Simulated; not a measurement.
# Fermi-surface data of double-hcp Co (P6_3/mmc, four layers a cell)

Input:

```
CELL_PARAMETERS angstrom
      2.49808     0.00000     0.00000
     -1.24904     2.16340     0.00000
      0.00000     0.00000     8.07879
ATOMIC_POSITIONS crystal
  Co 0.00000 0.00000 0.00000
  Co 0.00000 0.00000 0.50000
  Co 0.33333 0.66667 0.25000
  Co 0.66667 0.33333 0.75000
```
The run started spin-polarised and ended ferromagnetic, with a moment of 6.56 μB a cell.

Method: PBE, rigid bands (plane waves, PAW, scalar-relativistic). Condition of this run: functional PBE, cell relaxed with it. Cell: cell and atoms relaxed with PBE.

```yaml
density of states at the Fermi level: 3.53 states/(eV·cell), both spins
bare Sommerfeld coefficient: 2.1 mJ/(mol of atoms·K²)
drude_plasma_energy: 6.2 (x), 6.2 (y), 5.9 (z) eV
root-mean-square Fermi velocity: 4.2e5 m/s
resistivity times τ: 12.6 (x), 12.6 (y), 14.0 (z) ×10⁻²² Ω·m·s
spin_polarisation_of_the_density_of_states: -0.65
spin polarisation of the conductivity (equal τ): 0.36
```

A metal at this level (no band gap); rigid bands, thermally averaged at 300 K, both spins. The ferromagnetic order is imposed at its 0 K moment, whatever the Curie temperature. Spin-orbit coupling is left out. τ is one relaxation time for all states.

This double-hcp stacking is not the form stable at room temperature and pressure; that is ordinary hcp Co, which has the same space group but two atoms a cell.
